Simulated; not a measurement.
**Response to strain and stress in Y**

Base system: Y (space group R-3m, No. 166; relaxed with 0.1 eV smearing).

```yaml
crystal:
  lattice:
    - [1.77979, 1.02756, 8.49770]
    - [-1.77979, 1.02756, 8.49770]
    - [0.00000, -2.05513, 8.49770]
  atoms:
    - { symbol: Y, position: [0.00000, 0.00000, 0.00000] }
    - { symbol: Y, position: [0.22188, 0.22188, 0.22188] }
    - { symbol: Y, position: [0.77812, 0.77812, 0.77812] }
```

Cartesian axes are those of the cell as printed.

Atoms relax in every strained cell; under biaxial strain the out-of-plane vector relaxes, under stress the whole cell.

Levels (PAW): PBEsol (420 eV, without spin-orbit coupling); PBEsol+SOC (420 eV, with spin-orbit coupling).

Pressures by level, all at the geometries relaxed with PBEsol:

```tsv
case	PBEsol	PBEsol+SOC
base	0.0 GPa	0.0 GPa
biaxial strain −2.53 %, plane normal [001]	1.7 GPa	1.7 GPa
biaxial strain +1.15 %, plane normal [001]	-0.7 GPa	-0.7 GPa
```

Some levels are single points on a geometry relaxed with another level. The spin-orbit shifts are approximate. Relaxations can't break the symmetry they start with, and stability was not tested. This is not the ambient-pressure structure of Y.
